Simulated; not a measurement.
A periodic model of amorphous Si12Sn12O36:

```yaml
crystal:
  lattice:
    - [9.60505, 0.00257, -0.42213]
    - [0.00257, 10.41619, 0.18236]
    - [-0.42213, 0.18236, 10.46416]
  atoms:
    - { symbol: Si, position: [0.20478, 0.00798, 0.75000] }
    - { symbol: Si, position: [0.71038, 0.49150, 0.43661] }
    - { symbol: Si, position: [0.81105, 0.17484, 0.92644] }
    - { symbol: Si, position: [0.89655, 0.63277, 0.63613] }
    - { symbol: Si, position: [0.49847, 0.81298, 0.11106] }
    - { symbol: Si, position: [0.36031, 0.76673, 0.83701] }
    - { symbol: Si, position: [0.68944, 0.18392, 0.45143] }
    - { symbol: Si, position: [0.11874, 0.23617, 0.89540] }
    - { symbol: Si, position: [0.22668, 0.24211, 0.39890] }
    - { symbol: Si, position: [0.05616, 0.81574, 0.43612] }
    - { symbol: Si, position: [0.16426, 0.38142, 0.14374] }
    - { symbol: Si, position: [0.99830, 0.08138, 0.52858] }
    - { symbol: Sn, position: [0.86360, 0.15275, 0.19994] }
    - { symbol: Sn, position: [0.44960, 0.12165, 0.19304] }
    - { symbol: Sn, position: [0.49983, 0.21466, 0.71261] }
    - { symbol: Sn, position: [0.10639, 0.72344, 0.13016] }
    - { symbol: Sn, position: [0.58187, 0.58608, 0.70795] }
    - { symbol: Sn, position: [0.40371, 0.93547, 0.49684] }
    - { symbol: Sn, position: [0.76714, 0.86473, 0.93196] }
    - { symbol: Sn, position: [0.46253, 0.51497, 0.03891] }
    - { symbol: Sn, position: [0.35083, 0.53448, 0.39542] }
    - { symbol: Sn, position: [0.75214, 0.76859, 0.31681] }
    - { symbol: Sn, position: [0.88762, 0.53225, 0.94475] }
    - { symbol: Sn, position: [0.20891, 0.51745, 0.71778] }
    - { symbol: O, position: [0.78458, 0.27190, 0.04348] }
    - { symbol: O, position: [0.00209, 0.57301, 0.75716] }
    - { symbol: O, position: [0.32659, 0.42956, 0.16523] }
    - { symbol: O, position: [0.84076, 0.51231, 0.54691] }
    - { symbol: O, position: [0.92276, 0.72355, 0.00684] }
    - { symbol: O, position: [0.57280, 0.14443, 0.54718] }
    - { symbol: O, position: [0.12717, 0.32192, 0.28381] }
    - { symbol: O, position: [0.73392, 0.56891, 0.30366] }
    - { symbol: O, position: [0.67317, 0.81709, 0.11770] }
    - { symbol: O, position: [0.84456, 0.14484, 0.51980] }
    - { symbol: O, position: [0.05048, 0.02068, 0.67042] }
    - { symbol: O, position: [0.69350, 0.33873, 0.41471] }
    - { symbol: O, position: [0.06354, 0.50435, 0.09333] }
    - { symbol: O, position: [0.30576, 0.62310, 0.88719] }
    - { symbol: O, position: [0.43837, 0.92199, 0.19768] }
    - { symbol: O, position: [0.13979, 0.25863, 0.05093] }
    - { symbol: O, position: [0.99221, 0.96331, 0.42913] }
    - { symbol: O, position: [0.33631, 0.04519, 0.66534] }
    - { symbol: O, position: [0.45373, 0.75158, 0.71479] }
    - { symbol: O, position: [0.76104, 0.69757, 0.69136] }
    - { symbol: O, position: [0.68229, 0.14801, 0.82305] }
    - { symbol: O, position: [0.31199, 0.11818, 0.34953] }
    - { symbol: O, position: [0.98927, 0.75586, 0.29808] }
    - { symbol: O, position: [0.45277, 0.83415, 0.95566] }
    - { symbol: O, position: [0.65899, 0.11614, 0.31074] }
    - { symbol: O, position: [0.85510, 0.03927, 0.01610] }
    - { symbol: O, position: [0.45011, 0.66993, 0.15803] }
    - { symbol: O, position: [0.11174, 0.19054, 0.49488] }
    - { symbol: O, position: [0.56456, 0.54589, 0.49663] }
    - { symbol: O, position: [0.95046, 0.22656, 0.85502] }
    - { symbol: O, position: [0.33194, 0.34678, 0.46679] }
    - { symbol: O, position: [0.98413, 0.73295, 0.55051] }
    - { symbol: O, position: [0.19323, 0.35332, 0.82462] }
    - { symbol: O, position: [0.19970, 0.10056, 0.87315] }
    - { symbol: O, position: [0.22215, 0.85750, 0.80072] }
    - { symbol: O, position: [0.22292, 0.81594, 0.45973] }
```

Methods: PBE, scalar-relativistic without spin-orbit coupling; r2SCAN, scalar-relativistic without spin-orbit coupling; HSE06, scalar-relativistic without spin-orbit coupling. Neutral PBE cell, which sets geometry, pressure and energy: sampling: a 2×2×2 Γ-centred mesh; Fermi-Dirac width 0.02 eV; no spin polarisation. Exact exchange is cut at the faces of this 10 Å cell, which leaves hybrid gaps a finite-size error.

The cell was made by melting and quenching with the CHGNet potential and then relaxed with DFT. O atoms were pushed apart during the dynamics, to hinder bonds among them. The hot cell started wider than the set density and was brought back towards it in steps. It is the lowest in DFT energy of 2 quenches. It is a model cell: composition and starting density were chosen by hand, and all elements were melted together. No dispersion term was used. The simulated quench is rapid and tends to freeze in more defects than a deposited or slowly cooled glass has. One small periodic cell is one sample of the glass; other quenches scatter about these values. Volume and shape were free in the relaxation.

### Question
Give the pressure, the energy against reference phases and the spacing of the highest filled and lowest empty levels.

### Answer

The pressure on a 2×2×2 Γ-centred mesh is 0.00 GPa. The largest force and stress component on that mesh (the relaxation ran on the zone centre alone) comes out as 0.09 eV/Å and 0.1 GPa and the energy relative to alpha cristobalite + litharge SnO (lowest mix at this level among the phases computed, not always the ambient ones) is 0.070 eV/atom. The gap on a 2×2×2 Γ-centred mesh (PBE) is 2.45 eV and the gap at the zone centre (PBE) comes out as 2.69 eV. The gap at the zone centre (r2SCAN) is 2.98 eV, the gap at the zone centre (HSE06) is 3.57 eV and the distance between the nearest levels spread over more than a fifth of the atoms or a third of the atoms of their main element (six at least) (PBE, zone centre) comes out as 2.69 eV.

### Question
At PBE and the zone centre, how localised are the states just below and above the Fermi level (participation number: the atoms over which a state spreads)?

### Answer
The highest filled state is spread over 15.2 atoms' worth, largest on Sn22, with weights by element (charge in smoothed Voronoi cells) O 0.52, Sn 0.46, Si 0.02. The lowest empty state is spread over 14.3 atoms' worth, largest on Sn23, with weights by element (charge in smoothed Voronoi cells) Sn 0.62, O 0.35, Si 0.03.

Cut-offs for bonds: Si-Si 2.60 Å, Si-Sn 2.75 Å, Si-O 1.92 Å, Sn-Sn 3.06 Å, Sn-O 2.82 Å, O-O 1.58 Å. Two cations that share two anions don't count as bonded, nor two that share one unless they lie closer than Si-Si 2.38 Å, Si-Sn 2.68 Å, Sn-Sn 2.97 Å.

Added carriers, by PBE, scalar-relativistic without spin-orbit coupling on the zone centre alone. Charged cells keep the cell fixed and stand in a uniform background, with no image correction, at a width of 0.01 eV; where the count is odd the moment is locked at 1 μB, unless the neutral cell bore moments. Each starts from the undistorted neutral geometry alone. PBE's self-interaction favours spread-out carriers, so it can miss traps that a hybrid finds.

### Question
What happens at PBE when the cell takes an extra electron and the atoms relax?

### Answer
Relaxation lowers the charged cell by 0.42 eV. The largest moves are O53 0.36 Å, O36 0.35 Å, Sn17 0.35 Å, O44 0.33 Å. The level that holds the added charge spreads over 7.6 atoms' worth, most on Sn17 (weight 0.29): a partly localised carrier. Bonds broken: Sn17-O53. Made neutral again at that geometry, the cell lies +0.65 eV from the neutral start.

### Question
What happens at PBE when the cell takes a hole and the atoms relax?

### Answer
Relaxation lowers the charged cell by 0.11 eV. The largest moves are Sn18 0.19 Å, O60 0.14 Å, O30 0.12 Å, O43 0.10 Å. The level that was emptied spreads over 14.1 atoms' worth, most on Sn22 (weight 0.17): nearly as widely as the highest filled state of the neutral cell (15.2), so relaxation hardly localises the hole. No bond crosses its cut-off with a change of over 0.15 Å (metal-metal contacts aside). Made neutral again at that geometry, the cell lies +0.18 eV from the neutral start.
